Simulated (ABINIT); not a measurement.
ABINIT run on SrP2Os2 (I4/mmm, 5 atoms in the cell): self-consistent single point

Method: PBEsol, norm-conserving pseudopotentials (PseudoDojo nc-sr-04 PBEsol standard) (plane waves; ABINIT).

The input file:

```
# Sr(POs)2, PseudoDojo nc-sr-04 PBEsol standard
pp_dirpath "./"
pseudos "Sr.upf, P.upf, Os.upf"
acell 3*1.0 Angstrom
rprim
        -2.0294300000    2.0294300000    5.6992800000
         2.0294300000   -2.0294300000    5.6992800000
         2.0294300000    2.0294300000   -5.6992800000
natom 5
ntypat 3
znucl 38 15 76
typat 1 2 2 3 3
xred
         0.0000000000    0.0000000000    0.0000000000
         0.3498500000    0.3498500000    0.0000000000
         0.6501500000    0.6501500000    0.0000000000
         0.7500000000    0.2500000000    0.5000000000
         0.2500000000    0.7500000000    0.5000000000
ecut 37
ixc -116133
occopt 3
tsmear 0.1 eV
nband 34
kptopt 1
ngkpt 7 7 7
nshiftk 1
shiftk 0 0 0
nstep 60
tolvrs 1.0e-10
prtwf 0
prtden 0
```

Output (repeated stretches shortened):

```
 Symmetries : space group I4/m m m (#139); Bravais tI (body-center tetrag.)

 -outvars: echo values of preprocessed input variables --------
            acell      1.8897261329E+00  1.8897261329E+00  1.8897261329E+00 Bohr
             ecut      3.70000000E+01 Hartree
              ixc     -116133
         kptrlatt        7    0    0      0    7    0      0    0    7
          kptrlen      5.36909367E+01
            natom           5
            nband          34
            ngfft          72      72      72
             nkpt          40
            nstep          60
             nsym          16
           ntypat           3
           occopt           3
            rprim     -2.0294300000E+00  2.0294300000E+00  5.6992800000E+00
                       2.0294300000E+00 -2.0294300000E+00  5.6992800000E+00
                       2.0294300000E+00  2.0294300000E+00 -5.6992800000E+00
          spgroup         139
           tolvrs      1.00000000E-10
           tsmear      3.67493254E-03 Hartree
            typat      1  2  2  3  3
             xred      0.0000000000E+00  0.0000000000E+00  0.0000000000E+00
                       3.4985000000E-01  3.4985000000E-01  0.0000000000E+00
                       6.5015000000E-01  6.5015000000E-01  0.0000000000E+00
                       7.5000000000E-01  2.5000000000E-01  5.0000000000E-01
                       2.5000000000E-01  7.5000000000E-01  5.0000000000E-01
            znucl       38.00000   15.00000   76.00000

== DATASET  1 ==================================================================

 Real(R)+Recip(G) space primitive vectors, cartesian coordinates (Bohr,Bohr^-1):
 R(1)= -3.8350669  3.8350669 10.7700784  G(1)=  0.0000000  0.1303758  0.0464249
 R(2)=  3.8350669 -3.8350669 10.7700784  G(2)=  0.1303758  0.0000000  0.0464249
 R(3)=  3.8350669  3.8350669-10.7700784  G(3)=  0.1303758  0.1303758  0.0000000
 Unit cell volume ucvol=  6.3361397E+02 bohr^3
 Angles (23,13,12)=  1.42911667E+02  1.42911667E+02  5.34578867E+01 degrees

 getcut: wavevector=  0.0000  0.0000  0.0000  ngfft=  72  72  72
         ecut(hartree)=     37.000   => boxcut(ratio)=   2.18098

12 -116133 2 -1 1834                          pspcod,pspxc,lmax,lloc,mmax
     nproj     2     2     2     0

12 -116133 2 -1 1298                          pspcod,pspxc,lmax,lloc,mmax
     nproj     2     2     2     0

12 -116133 3 -1 1328                          pspcod,pspxc,lmax,lloc,mmax
     nproj     2     2     2     2

   4.12492279E+03                                ecore*ucvol(ha*bohr**3)

_setup2: Arith. and geom. avg. npw (full set) are    6811.904    6811.891

--- !BeginCycle
solver: {iscf: 7, nstep: 60, nline: 4, wfoptalg: 0, }
tolerances: {tolvrs: 1.00E-10, }
...

     iter   Etot(hartree)      deltaE(h)  residm     vres2
 ETOT  1  -250.30748792552    -2.503E+02 1.022E-01 1.077E+03
 ETOT  2  -250.48525139509    -1.778E-01 1.900E-02 3.572E+02
 ETOT  3  -250.48519687791     5.452E-05 2.903E-03 1.856E+02
 ETOT  4  -250.49376634879    -8.569E-03 2.616E-03 4.039E+00
 ETOT  5  -250.49387297391    -1.066E-04 1.836E-03 3.617E-02
 ETOT  6  -250.49387438233    -1.408E-06 1.280E-03 1.597E-02
 ETOT  7  -250.49387493127    -5.489E-07 9.440E-04 1.027E-04
 ETOT  8  -250.49387493463    -3.357E-09 7.861E-04 5.397E-06
 ETOT  9  -250.49387493481    -1.781E-10 4.409E-04 5.810E-08
 ETOT 10  -250.49387493481    -3.354E-12 3.412E-04 5.830E-10
 ETOT 11  -250.49387493482    -1.094E-11 2.027E-04 7.145E-11

 At SCF step   11       vres2   =  7.14E-11 < tolvrs=  1.00E-10 =>converged.

 Cartesian components of stress tensor (hartree/bohr^3)
  sigma(1 1)=  8.27380900E-05  sigma(3 2)=  0.00000000E+00
  sigma(2 2)=  8.27380900E-05  sigma(3 1)=  0.00000000E+00
  sigma(3 3)=  7.85206602E-05  sigma(2 1)=  0.00000000E+00

 ----iterations are completed or convergence reached----

 reduced coordinates (array xred) for    5 atoms
       0.000000000000      0.000000000000      0.000000000000
       0.349850000000      0.349850000000      0.000000000000
       0.650150000000      0.650150000000      0.000000000000
       0.750000000000      0.250000000000      0.500000000000
       0.250000000000      0.750000000000      0.500000000000
 cartesian forces (eV/Angstrom) at end:
    1     -0.00000000000000    -0.00000000000000     0.00000000000000
    2      0.00000000000000     0.00000000000000     0.21676883651373
    3      0.00000000000000    -0.00000000000000    -0.21676883651373
    4     -0.00000000000000    -0.00000000000000    -0.00000000000000
    5     -0.00000000000000    -0.00000000000000     0.00000000000000
 frms,max,avg= 7.9152788E-02 2.1676884E-01   0.000E+00  0.000E+00  0.000E+00 e/A
 length scales=  1.889726132886  1.889726132886  1.889726132886 bohr
              =  1.000000000000  1.000000000000  1.000000000000 angstroms
 Fermi (or HOMO) energy (hartree) =   0.39078   Average Vxc (hartree)=  -0.42464
 Eigenvalues (hartree) for nkpt=  40  k points:
 kpt#   1, nband= 34, wtk=  0.00292, kpt=  0.0000  0.0000  0.0000 (reduced coord)
  -2.76706   -2.76589   -1.28483   -1.28483   -1.27359   -1.27359   -1.27102   -1.26828
  -0.91008   -0.25045   -0.24921   -0.24921   -0.09709   -0.03017    0.14930    0.18630
   0.18630    0.20165    0.20437    0.25358    0.25358    0.33324    0.35123    0.38553
   0.38985    0.38985    0.42483    0.46035    0.47057    0.51845    0.51845    0.52927
   0.57072    0.57422
      occupation numbers for kpt#   1
   2.00000    2.00000    2.00000    2.00000    2.00000    2.00000    2.00000    2.00000
   2.00000    2.00000    2.00000    2.00000    2.00000    2.00000    2.00000    2.00000
   2.00000    2.00000    2.00000    2.00000    2.00000    2.00000    1.99996    1.61356
   1.12510    1.12510    0.00019    0.00000    0.00000    0.00000    0.00000    0.00000
   0.00000    0.00000
 prteigrs : prtvol=0 or 1, do not print more k-points.

--- !EnergyTerms
comment             : Components of total free energy in Hartree
kinetic             :  7.07556278569507E+01
hartree             :  6.34108224922972E+01
xc                  : -5.36691965932335E+01
Ewald energy        : -1.55613911229127E+02
psp_core            :  6.51015125947743E+00
local_psp           : -2.00018640722583E+02
non_local_psp       :  1.81334422002360E+01
internal            : -2.50491704735982E+02
'-kT*entropy'       : -2.17019884069351E-03
total_energy        : -2.50493874934823E+02
total_energy_eV     : -6.81628498543029E+03
band_energy         : -2.36167313171149E+01
...

-Cartesian components of stress tensor (GPa)         [Pressure= -2.3929E+00 GPa]
- sigma(1 1)=  2.43423824E+00  sigma(3 2)=  0.00000000E+00
- sigma(2 2)=  2.43423824E+00  sigma(3 1)=  0.00000000E+00
- sigma(3 3)=  2.31015719E+00  sigma(2 1)=  0.00000000E+00

 Calculation completed.
```

The run converged in 11 iterations.

The starting cell comes from a database of computed structures (which also holds hypothetical and non-ambient phases and stackings), without a prior relaxation at this level. Spin polarisation is off.

Cost on one core of a shared machine: roughly 8 min.
